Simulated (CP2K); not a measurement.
```yaml
crystal:
  lattice:
    - [4.00768, 0.00000, 0.00000]
    - [0.00000, 4.00768, 0.00000]
    - [0.00000, 0.00000, 22.01150]
  atoms:
    - { symbol: Ba, position: [0.50000, 0.50000, 0.36345] }
    - { symbol: Ba, position: [0.50000, 0.50000, 0.54552] }
    - { symbol: Ti, position: [0.00000, 0.00000, 0.45448] }
    - { symbol: Ti, position: [0.00000, 0.00000, 0.63655] }
    - { symbol: O, position: [0.00000, 0.00000, 0.36345] }
    - { symbol: O, position: [0.50000, 0.00000, 0.45448] }
    - { symbol: O, position: [0.00000, 0.50000, 0.45448] }
    - { symbol: O, position: [0.00000, 0.00000, 0.54552] }
    - { symbol: O, position: [0.50000, 0.00000, 0.63655] }
    - { symbol: O, position: [0.00000, 0.50000, 0.63655] }
```

Method: PBE, GPW, DZVP-MOLOPT-SR-GTH basis, GTH-PBE potentials (GTH_POTENTIALS) (CP2K).

The set-up and first iterations of a CP2K log for a (100) slab of BaTiO3 (cut from a parent of space group no. 221; 10 atoms in the cell):

```
 GLOBAL| Method name                                                        CP2K
 GLOBAL| Project name                                                     batio3
 GLOBAL| Run type                                                   ENERGY_FORCE

 TOTAL NUMBERS AND MAXIMUM NUMBERS

  Total number of            - Atomic kinds:                                   3
                             - Atoms:                                         10
                             - Shell sets:                                    10
                             - Shells:                                        58
                             - Primitive Cartesian functions:                 54
                             - Cartesian basis functions:                    176
                             - Spherical basis functions:                    158

  Maximum angular momentum of- Orbital basis functions:                        3
   [... lines left out ...]
                        max_diis:                                              4
                        eps_scf:                                        1.00E-06
                        eps_diis:                                       1.00E-01
                        eps_eigval:                                     1.00E-05
                        level_shift [a.u.]:                             0.000000
                        added MOs                                        14    0
                        Mixing method:                            BROYDEN_MIXING
                                                charge density mixing in g-space
                        Smear method:                          METHFESSEL_PAXTON
                        Smearing width (sigma) [a.u.]:                  7.35E-03
                        Accuracy threshold:                             1.00E-10
                        No outer SCF

 Extrapolation method: initial_guess

 Number of electrons:                                                         80
 Number of occupied orbitals:                                                 40
 Number of molecular orbitals:                                                54

 Number of orbital functions:                                                158
 Number of independent orbital functions:                                    158
 SCF WAVEFUNCTION OPTIMIZATION

  Step     Update method      Time    Convergence         Total energy    Change
     1 NoMix/Diag. 0.20E+00      -     2.01025842      -264.9522202191 -2.65E+02
     2 Broy./Diag. 0.20E+00      -     0.19398630      -257.5166483107  7.44E+00
     3 Broy./Diag. 0.20E+00      -     0.28530800      -262.0190863090 -4.50E+00
     4 Broy./Diag. 0.20E+00      -     0.11505188      -264.0673072276 -2.05E+00
     5 Broy./Diag. 0.20E+00      -     0.03929453      -263.6585451941  4.09E-01
     6 Broy./Diag. 0.20E+00      -     0.02866204      -263.8477683264 -1.89E-01
```

Question: Will this run converge, and how will it end?

Answer: The run converged in 40 iterations. Its thresholds were met; that alone does not show that basis and mesh suffice. It ends on: free energy E − TS -7188.4036 eV; top of the valence band (on the code's own zero) 1.15 eV; gap on the k-point mesh 0.95 eV; pressure averaged over the cell with its vacuum -1.50 GPa; largest force (vector length) 2.348 eV/Å. The log goes on:

```
   [... 30 lines left out ...]
    37 Broy./Diag. 0.20E+00      -     0.00000452      -264.1689482837  1.76E-06
    38 Broy./Diag. 0.20E+00      -     0.00000306      -264.1689499077 -1.62E-06
    39 Broy./Diag. 0.20E+00      -     0.00000241      -264.1689574189 -7.51E-06
    40 Broy./Diag. 0.20E+00      -     0.00000099      -264.1689644341 -7.02E-06
  *** SCF run converged in    40 steps ***

  Overlap energy of the core charge distribution:               0.00000000000001
  Self energy of the core charge distribution:               -567.43495295882894
  Core Hamiltonian energy:                                    145.01885444855836
  Hartree energy:                                             201.57822276014485
  Exchange-correlation energy:                                -43.33109275733969
  Smearing free energy correction:                              0.00000407362616
  Fermi energy:                                                 0.05971378655099

  Total energy:                                              -264.16896443406148

 ENERGY| Total FORCE_EVAL ( QS ) energy [hartree]           -264.168959927344474

 FORCES| Atomic forces [hartree/bohr]
 FORCES|   Atom     x               y               z               |f|
 FORCES|      1 -2.82755876E-13 -2.83257226E-13  6.41989055E-03   6.41989055E-03
   [... lines left out ...]
 FORCES| Total atomic force                                       1.50684048E-03

 STRESS| Analytical stress tensor [bar]
 STRESS|                        x                   y                   z
 STRESS|      x       -1.69501272226E+04   5.72822786093E-06   1.03722316631E-06
 STRESS|      y        5.72822786093E-06  -1.69501261026E+04   1.03322249559E-06
 STRESS|      z        1.03722316631E-06   1.03322249559E-06  -1.10771367560E+04
 STRESS| 1/3 Trace                                            -1.49924633604E+04
```

For comparison: a first run was changed to give this one (CUTOFF: 600 Ry → 300 Ry), and from it to this one the free energy drops by 3.1 meV/atom, the largest force goes from 2.310 to 2.348 eV/Å and the gap on the mesh moves little (0.950 to 0.954 eV).

The starting cell comes from a database of computed structures (which also holds hypothetical and non-ambient phases and stackings), without a prior relaxation at this level. The slab is cut from that crystal, and its faces are unrelaxed. Spin polarisation is off, though cut faces can carry moments; a gap of a slab can lie between surface states. The two faces of this cut differ, and no dipole correction was used. Values carry the incompleteness of an atom-centred basis. Forces in this geometry exceed 1 eV/Å.

The run was DFT PBE, GPW, DZVP-MOLOPT-SR-GTH basis, GTH-PBE potentials (GTH_POTENTIALS). Main settings of its input:

- CUTOFF: 300 Ry
- REL_CUTOFF: 40 Ry
- SMEAR/METHOD: METHFESSEL_PAXTON
- SIGMA: 0.2 eV
- KPOINTS/SCHEME: MONKHORST-PACK 6 6 1
- GAMMA_CENTERED: T
- XC_FUNCTIONAL: PBE
- Ba/BASIS_SET: DZVP-MOLOPT-SR-GTH-q10
- Ba/POTENTIAL: GTH-PBE-q10
- Ti/BASIS_SET: DZVP-MOLOPT-SR-GTH-q12
- Ti/POTENTIAL: GTH-PBE-q12
- O/BASIS_SET: DZVP-MOLOPT-SR-GTH-q6
